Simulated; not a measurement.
Given:

```yaml
crystal:
  lattice:
    - [3.63254, 0.00000, 0.00000]
    - [-1.81627, 3.14587, 0.00000]
    - [0.00000, 0.00000, 5.83516]
  atoms:
    - { symbol: Na, position: [0.33333, 0.66667, 0.25000] }
    - { symbol: Na, position: [0.66667, 0.33333, 0.75000] }
```

Method: LDA, DFPT electron-phonon coupling, linearised Boltzmann equation (plane waves, PAW, scalar-relativistic). Condition of this run: functional LDA. How the cell was made: relaxed with this functional, without spin-orbit coupling.

Problem. What phonon-limited resistivity does this give at 273 K?

Solution. 2.9 (x), 2.9 (y), 2.8 (z) μΩ·cm.

Problem. And the electrons' mean free path at that temperature?

Solution. 46 nm, weighted by the current that each state carries. Wires not much wider than this gain resistivity from their walls.

A metal at this level (no band gap). Only scattering by harmonic phonons is included (no impurities, grain boundaries, electron-electron scattering or thermal expansion). Spin-orbit coupling is left out. Halving the electron mesh (28x28x16) moves the resistivity by up to 9 % at 273 K, the mean free path by up to 2 %. Smearing 0.20 eV; phonons on a 4x4x3 q mesh, which this run doesn't test.

Na (P6_3/mmc) is not the form stable at room temperature and pressure; it is a metastable, high-pressure, high- or low-temperature or hypothetical form.
